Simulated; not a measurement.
Results of r²SCAN-D4 (PAW) for rock-salt CeN.

Numerical settings: plane-wave cutoff 560 eV, 20×20×20 k mesh, Fermi–Dirac smearing 0.05 eV, spin-polarised with parallel moments, scalar-relativistic PAW data made under PBE.

Computed at the level's own relaxed cell.

Problem. What does this level give for the volume per atom, bulk modulus, lattice constant a and pressure derivative B′ of the bulk modulus?

Solution. 
- volume per atom = 16.22 Å³/atom
- bulk modulus = 124 GPa
- lattice constant a = 5.063 Å
- pressure derivative B′ of the bulk modulus = 4.4

Measured, for comparison: bulk modulus 135 ± 1 GPa (room temperature, no zero-point or thermal correction, our sources range from 135 to 156; as tabulated in Nielsen et al. (2017), arXiv:1701.04237). Computed (rounded) less measured: bulk modulus not scored (sources differ).

Note: the magnetic order was assumed, not searched for or taken from measurement; the 4f shell is treated without U or exact exchange, so its levels and filling can be wrong.

Spin–orbit coupling is not included; it can open a gap where bands touch, and shift volumes and moduli.

Static lattice: no zero-point or thermal effects.

Cost on a shared machine: about 21 core-minutes (a rough figure).
